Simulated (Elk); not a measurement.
Worked example: self-consistent single point of ZrS2 (P-3m1, 3 atoms in the cell) in Elk.

Method: PBE, all-electron FP-LAPW, Elk's shipped species files, APW+lo basis with extra local orbitals (Elk).

The change in words: lattice scaled by 0.98. Reference geometry:
```
CELL_PARAMETERS angstrom
      3.76484     0.00000     0.00000
     -1.88242     3.26045     0.00000
      0.00000     0.00000     6.16130
ATOMIC_POSITIONS crystal
  Zr 0.00000 0.00000 0.00000
  S  0.66667 0.33333 0.76209
  S  0.33333 0.66667 0.23791
```

Reference input (self-consistent single point, DFT, PBE, all-electron FP-LAPW, Elk's shipped species files, APW+lo basis with extra local orbitals): xctype = 20; rgkmax = 8; stype = 0; swidth = 0.0001 Ha; ngridk = 8 8 5; tforce = true; gmaxvr = 18 1/bohr; lmaxapw = 10; lmaxo = 8; nxlo = 2; lorbcnd = true; lradstp = 2. This run's input differs from it in these lines:

```diff
@@ -46,5 +46,5 @@
 avec
-    7.1145134337   -0.0000001648    0.0000000000
-   -3.5572565741    6.1613494515    0.0000000000
-    0.0000000000    0.0000000000   11.6431639025
+    6.9722228510    0.0000002786    0.0000000000
+   -3.4861116667    6.0381219705    0.0000000000
+    0.0000000000    0.0000000000   11.4103005110
```

Output (repeated stretches shortened):

```
│ Self-consistent loop started │
│ Loop number : 1 │
 total energy                :     -4403.21603418
│ Loop number : 2 │
 total energy                :     -4403.24260944
RMS change in Kohn-Sham potential (target) :   0.2843043928     (  0.1000000000E-05)
Absolute change in total energy (target)   :   0.2657525410E-01 (  0.1000000000E-03)
│ Loop number : 3 │
 total energy                :     -4402.78241876
RMS change in Kohn-Sham potential (target) :   0.2691414073     (  0.1000000000E-05)
Absolute change in total energy (target)   :   0.4535468671     (  0.1000000000E-03)
│ Loop number : 4 │
   [... lines left out ...]
Absolute change in total energy (target)   :   0.2037925715E-03 (  0.1000000000E-03)
│ Loop number : 14 │
 total energy                :     -4397.82614012
RMS change in Kohn-Sham potential (target) :   0.3846274245E-06 (  0.1000000000E-05)
Absolute change in total energy (target)   :   0.1401394575E-03 (  0.1000000000E-03)
│ Loop number : 15 │
 total energy                :     -4397.82610629
RMS change in Kohn-Sham potential (target) :   0.5340387664E-07 (  0.1000000000E-05)
Absolute change in total energy (target)   :   0.6886150459E-04 (  0.1000000000E-03)
Convergence targets achieved

│ Loop number : 16 │

Energies :
 Fermi                       :     0.173398337938
 total energy                :     -4397.82610575

Density of states at Fermi energy :   0.8475075633E-05
 (states/Hartree/unit cell)

Estimated indirect band gap :   0.3862485999E-01
 from k-point      2 to k-point     30
Estimated direct band gap   :   0.6018138779E-01
 at k-point      1

Charges :
 core                        :    48.00000000
 valence                     :    24.00000000
 interstitial                :    5.583586701
 muffin-tins (core leakage)
  species :    1 (Zr)
   atom    1                 :    37.66758202     (  0.4915387599E-05)
  species :    2 (S)
   atom    1                 :    14.37441564     (  0.1100467181E-03)
   atom    2                 :    14.37441564     (  0.1100467181E-03)
   [... lines left out ...]
   total force               :     0.00000000   -0.00000000    0.00003991
   total magnitude           :     0.00003991
  atom :    2
   Hellmann-Feynman          :     0.00000000    0.00000000    0.28777503
   IBS                       :    -0.00000000   -0.00000000   -0.28781493
   total force               :    -0.00000000    0.00000000   -0.00003991
   total magnitude           :     0.00003991
```

The run converged in 16 iterations. The count includes the last loop, which Elk runs after its targets are met. Against the reference run the total energy falls by 16.0 meV/atom and the gap on the mesh goes from 1.075 to 1.051 eV.

The starting cell comes from a database of computed structures (which also holds hypothetical and non-ambient phases and stackings), without a prior relaxation at this level. Its lattice was rescaled by a random factor within 2.5 % of one. For this run, on top of that: lattice scaled by 0.98. Values depend on the basis (sphere radii, cutoffs, local orbitals), which need not be converged.
